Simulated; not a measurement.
## What pressure 22.5 GPa does to Ga2O3

Start from Ga2O3 (space group C2/m, No. 12; a = 12.255 Å, b = 3.039 Å, c = 5.808 Å, α = γ = 90.00°, β = 103.81°).

Modification: a hydrostatic pressure of 22.5 GPa.

Calculations: r2SCAN (plane waves to 500 eV, PAW, no spin-orbit coupling), earlier PAW set. k-mesh 11×11×6 (Γ-centred); smearing 0.05 eV (Fermi–Dirac).

| quantity | base | changed | shift |
|---|---|---|---|
| volume per atom | 10.50 Å³ | 9.13 Å³ | -1.37 Å³ |
| density | 5.93 g/cm³ | 6.82 g/cm³ | +0.89 g/cm³ |
| shortest interatomic distance | 1.833 Å | 1.814 Å | -0.019 Å |
| enthalpy H = E + PV relative to the base's energy | – | +1.39 eV/atom | – |
| band gap | 3.03 eV | 3.91 eV | +0.871 eV |
| gap character | indirect, k = (0.455, -0.455, -1/2) in the run's primitive reciprocal basis → Γ | indirect, M₂ → Γ | – |
| smallest direct gap | 3.07 eV | 3.93 eV | +0.86 eV |
| width of the top valence band | 0.69 eV | 0.58 eV | -0.11 eV |

Final structure:

```
Ga2O3
1.0
    5.34437    -1.46034    -0.17340
    5.34437     1.46034    -0.17340
   -1.36795     0.00000     5.89386
Ga O
4 6
Direct
  0.12647   0.12647   0.82655
  0.87353   0.87353   0.17345
  0.65089   0.65089   0.32906
  0.34911   0.34911   0.67094
  0.20077   0.20077   0.14006
  0.79923   0.79923   0.85994
  0.15552   0.15552   0.53599
  0.84448   0.84448   0.46401
  0.47720   0.47720   0.20412
  0.52280   0.52280   0.79588
```

Cell and atoms are relaxed under the load. The β phase does not just shrink evenly here: a falls from 12.255 to 10.694 Å while c grows from 5.808 to 6.051 Å, as the atoms rearrange within the same space group and further oxygens move towards the fourfold Ga. The shifts in volume and gap include this rearrangement, so they should not be scaled linearly to lower pressures. Whether these cells are dynamically stable was not tested. No other phases were tried under pressure, such as the denser corundum-type α phase, to which β-Ga2O3 is known to transform on compression.

The program is a first-principles code.
